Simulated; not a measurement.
System: SiF4 (I-43m, No. 217, 5 atoms in the cell). Method: r²SCAN (plane waves, PAW).

Run with plane-wave cutoff 560 eV, 10×10×10 k mesh, Fermi–Dirac smearing 0.01 eV, scalar-relativistic PAW data made under PBE.

The cell is scaled about its equilibrium volume:

```
V (Å³/atom)  P (GPa)  direct gap at Γ (eV)  smallest gap on the k mesh (eV)
-----------  -------  --------------------  -------------------------------
14.845          0.37                 9.619                            8.895
15.154          0.19                 9.575                            8.896
15.463          0.00                 9.533                            8.896
15.772         -0.15                 9.497                            8.898
16.082         -0.26                 9.464                            8.901
```

The fundamental gap (8.90 eV at the equilibrium volume, with added k points) lies elsewhere than Γ–Γ.

Note: the relaxation could not lower the start's symmetry, so the cell can be a saddle point above a distorted one.

The program is a quantum-chemistry and plane-wave code.
